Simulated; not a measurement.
## Brucite Mg(OH)₂ (model structure)

The numbers are results of PBE0-D3(BJ) (plane waves, PAW), not measurements.

Cell: relaxed with PBE-D3(BJ): a = 3.159 Å, b = 3.159 Å, c = 4.609 Å, α = 90.00°, β = 90.00°, γ = 120.00°.

interlayer binding energy: 39.2 meV/Å²

The computed numbers hold no vibrational or temperature effects.

A model structure was made by putting elements into a prototype or built by hand; here it ended with the formula and space group of a phase in our tables.
